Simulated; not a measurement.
HgTe, alloy series

Consider HgTe in the zinc blende structure (space group F-43m, No. 216).

```xyz
2
Lattice="0.0000 3.3253 3.3253 3.3253 0.0000 3.3253 3.3253 3.3253 0.0000" Properties=species:S:1:pos:R:3 pbc="T T T"
Te     4.9880     4.9880     4.9880
Hg     0.0000     0.0000     0.0000
```

The other end (x = 1) is AuTe in the zinc blende structure (space group F-43m, No. 216; a hypothetical phase, not in the database extracts checked): 30.89 Å³/atom, gap zero; this end may not be an ambient phase.

Au replaces a fraction x of Hg; each row is one arrangement (x, atoms in the cell, starting space group or random), fully relaxed.

All numbers come from PBE, PAW, 420 eV (no spin-orbit coupling).

Candidates:
(a) x(Au) = 0.25, 8 atoms, Amm2
(b) x(Au) = 0.667, 6 atoms, P3m1
(c) x(Au) = 0.5, 8 atoms, P-4m2

Base values:

* **Volume per atom**: 36.77 Å³

**Question.** Order them by volume per atom, highest first.

**Answer.** (a) x(Au) = 0.25, 8 atoms, Amm2 (35.01 Å³), (c) x(Au) = 0.5, 8 atoms, P-4m2 (33.64 Å³), (b) x(Au) = 0.667, 6 atoms, P3m1 (32.56 Å³)

These are small ordered cells, not random alloys; other orderings at the same x differ. With Hg and Te present, leaving out spin-orbit coupling can change the band edges. Stability against distortions was not tested. The final runs are not spin-polarised. An odd electron count without spin: Hg3AuTe4 and AuTe. A zero or small gap of HgTe can be the functional's error rather than a property of the material.
